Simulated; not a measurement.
An input (PBE (PAW, without spin-orbit coupling)):

Input:
```yaml
crystal:
  lattice:
    - [-1.6225263705, 1.6144541, 3.9348653663]
    - [1.6225263705, -1.6144541, 3.9348653663]
    - [1.6225263705, 1.6144541, -3.9348653663]
  atoms:
    - { symbol: Si, position: [0.6654808766, 0.6654808766, 0] }
    - { symbol: Si, position: [0.3345191234, 0.3345191234, 0] }
    - { symbol: W, position: [0, 0, 0] }
basis: { ecutwfc: 420, ecutrho_ratio: 4, xc_grid: 2, fft_grid_basis: typed }
kpoints: { mp_grid: { grid: [25, 25, 25] } }
hamiltonian:
  xc: pbe
  dispersion: none
  pseudopotentials: { kind: paw }
scf: { occupations: { method: fermi_dirac, width: 0.1 }, convergence: { dr2_threshold: 0.0000000003 } }
relax: { f_tol: 0.005, max_steps: 50 }
output: { forces: true, stress: true }
checkpoint: { write: state.ck, write_every: 1000 }
```

Which symmetry and how many k-points will the program report, and about how many plane waves at Γ?

Space group Immm (ITA 71) with 8 operations, k-points 2197 of 15625, and 813 plane waves at Γ.

And the final pressure?

-1.03 GPa (compression positive).

The cells carry an imposed strain or load. Stability against distortions was not tested. The final runs are not spin-polarised. The cell was made from WSi₂ (space group I4/mmm, No. 139) by this change: uniaxial strain ε_xx = +0.50 %.
